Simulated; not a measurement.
Checking a run of the unnamed code on a (100) slab of La2O3 (cut from a parent of space group no. 164; 15 atoms in the cell). The aim is a self-consistent single point with DFT, PBE, plane waves, PAW files.

Input:

Unnamed-code input:
```yaml
crystal:
  lattice:
    - [3.834869, 0.000000, 0.000000]
    - [0.000000, 5.962818, 0.000000]
    - [0.000000, 0.000000, 23.077800]
  atoms:
    - { symbol: La, position: [0.083333, 0.753760, 0.352490] }
    - { symbol: La, position: [0.583333, 0.246240, 0.303322] }
    - { symbol: La, position: [0.583333, 0.753760, 0.500000] }
    - { symbol: La, position: [0.083333, 0.246240, 0.450832] }
    - { symbol: La, position: [0.083333, 0.753760, 0.647510] }
    - { symbol: La, position: [0.583333, 0.246240, 0.598337] }
    - { symbol: O, position: [0.083333, 0.354110, 0.352490] }
    - { symbol: O, position: [0.583333, 0.645890, 0.303322] }
    - { symbol: O, position: [0.583333, 0.000000, 0.401663] }
    - { symbol: O, position: [0.583333, 0.354110, 0.500000] }
    - { symbol: O, position: [0.083333, 0.645890, 0.450832] }
    - { symbol: O, position: [0.083333, 0.000000, 0.549168] }
    - { symbol: O, position: [0.083333, 0.354110, 0.647510] }
    - { symbol: O, position: [0.583333, 0.645890, 0.598337] }
    - { symbol: O, position: [0.583333, 0.000000, 0.696678] }
basis:
  ecutwfc: 420.0 eV
kpoints:
  mp_grid:
    grid: [1, 1, 1]
hamiltonian:
  xc: pbe
  pseudopotentials:
    paw: { folder: ./paw }
    kind: paw
scf:
  occupations:
    method: fermi_dirac
    width: 0.001 eV
output:
  forces: true
  eigenvalues: true
  stress: true
```

Output (repeated stretches shortened):

```
WARN dft: RAYON_NUM_THREADS=1 ignored (pool sized by the plan → 1); use --threads N
Pseudopotentials: kind: paw
Pseudopotential: La, paw, valence charge 11
Pseudopotential: O, paw, valence charge 6
Crystal: 15 atoms, lattice volume = 527.711 Å³
Basis set: ecut = 420 eV, 10327 PW (Γ), exchange–correlation on 54×80×320 points (8 copies of the dense FFT grid, shifted against one another)
Bands: 75, of which v1, the nominal top of the filled ones, is band 60 counted from 1 (59 counted from 0)
Symmetry: 2 space group operations
Space group: Pm (ITA 6), of the structure as read, at distance tolerance 8.1e-5 Å
k-points: 1
Initial density: superposition of atomic densities (neutral atoms: chi_scale 0, normalization atom)
Initial wavefunctions: pseudopotential atomic-orbital guess
Eigensolver: davidson
Functional: x = pbe(κ = 0.804, μ = 0.2195149727645171), c = pbe(β = 0.06672455060314922)
SCF iter   1: F=—  HF=-42656.688204 eV  |F-HF|=—  |Δ(HF+E_count)|=         —  Δρ=1.11e-1  dr2=9.98e1  ethr=3.10e-3  ⟨swp⟩=8.0  Hψ=378  notcnv=0  defer=2
all-band conjugate gradients solve this SCF's bands
preconditioner: auto → Resta (q_TF=auto, 2.132 Å⁻¹)
   [... lines left out ...]
SCF iter  62: F=—  HF=-42632.729334 eV  |F-HF|=—  |Δ(HF+E_count)|=   3.32e-8  Δρ=2.82e-6  dr2=2.83e-7  ethr=1.51e-10  ⟨swp⟩=1.0  Hψ=70  notcnv=0
SCF iter  63: F=—  HF=-42632.729334 eV  |F-HF|=—  |Δ(HF+E_count)|=  2.76e-10  Δρ=8.44e-6  dr2=2.96e-6  ethr=1.51e-10  ⟨swp⟩=1.0  Hψ=70  notcnv=0  recentre
SCF iter  64: F=-42632.729334 eV  HF=-42632.729334 eV  |F-HF|=1.40e-8  |Δ(HF+E_count)|=  7.42e-10  Δρ=6.40e-7  dr2=1.45e-8  ethr=8.33e-11  ⟨swp⟩=3.0  Hψ=232  notcnv=0
SCF 1 converged in 64 iterations: F = -42632.729334 eV  dr2 = 1.45e-8
Free energy (F): -42632.729334 eV
Internal energy: -42632.726302 eV  (E = F + TS)
E sigma→0 (E₀):  -42632.727818 eV
Entropy (-TS):   -0.003032 eV (-0.202 meV/atom)
Fermi energy:    2.634163 eV
--- Forces (eV/Å), atoms counted from 1 ---
  atom   1  La     0.00000000    -0.30078260    -0.50258842
  atom   2  La     0.00000000     2.65932989     2.69599948
  atom   3  La     0.00000000     0.29851300     0.58111002
  atom   4  La     0.00000000    -0.07303883     2.41449639
  atom   5  La     0.00000000     0.44629720     1.18315848
  atom   6  La     0.00000000    -0.12512692     3.50989046
  atom   7  O      0.00000000    -1.78437221    -2.65411019
   [... lines left out ...]
  atom  15  O      0.00000000    -2.06621922    -2.78630562
--- Stress (GPa, compression-positive) ---
        1.317860       0.000000       0.000000
        0.000000       3.329629      -3.882411
        0.000000      -3.882411      -4.056895
  P = ⅓ Tr σ = 0.1969 GPa (1.969 kbar)
  The stress holds the Pulay correction. Without it, at fixed plane waves, as pw.x and ABINIT print it: P = 0.0805 GPa
```

Problem. Is this run sound? If not, what is wrong?

Solution. The run is not sound. The fault is a very narrow smearing on a coarse mesh in a metal. With few k-points and almost sharp occupations, levels near the Fermi level switch between full and empty, and the Fermi surface is badly sampled. To fix it, use a denser mesh with a moderate width. The run converged in 64 iterations without an error; against the sound input the free energy falls by 125 meV/atom and the largest force goes from 2.650 to 3.787 eV/Å.

The sound input it was made from differs as follows (other fixes are possible):
```diff
-    grid: [1, 1, 1]
+    grid: [5, 3, 1]
-    width: 0.001 eV
+    width: 0.136 eV
```

With that input, the run converged in 25 iterations: free energy E − TS (on the zero of these files) -42630.8502 eV; Fermi level (on the code's own zero) 3.02 eV; pressure averaged over the cell with its vacuum 1.89 GPa; largest force (vector length) 2.650 eV/Å (DFT, PBE, plane waves, PAW files).

On the sound input: the starting cell comes from a database of computed structures (which also holds hypothetical and non-ambient phases and stackings), without a prior relaxation at this level. The slab is cut from that crystal, and its faces are unrelaxed. Its lattice was rescaled in the plane by a random factor within 2.5 % of one. Spin polarisation is off, though cut faces can carry moments; the slab shows no gap. The two faces of this cut differ, and no dipole correction was used. Forces in this geometry exceed 1 eV/Å. Without a gap this mesh is coarse (it stands for a supercell whose shortest in-plane vector is 18 Å).
